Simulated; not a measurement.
Take BP in the zinc blende structure (space group F-43m, No. 216; a = 4.548 Å) as the base. Axes: x, y, z lie along the cube axes.

The values are results of PBE (PAW; 420 eV plane waves; no spin-orbit coupling), not measurements.

For the base:

```
Item                             Value
-----------------------------  -------
Band gap                       1.25 eV
Shortest interatomic distance  1.969 Å
```

The change: biaxial strain −1.67 %, plane normal [111], relaxed out of plane (Cartesian); in-plane vectors clamped, the third vector and the atoms free.

### Question
What happens to the energy relative to the base?

### Answer
The energy goes up by 9.4 meV/atom.

### Question
What does the calculation give for the band gap after the change?

### Answer
The band gap drops by 0.13 eV, from 1.25 eV to 1.12 eV.

### Question
What happens to the shortest interatomic distance?

### Answer
The shortest interatomic distance falls by 0.025 Å to 1.944 Å.

Stability against distortions was not tested.
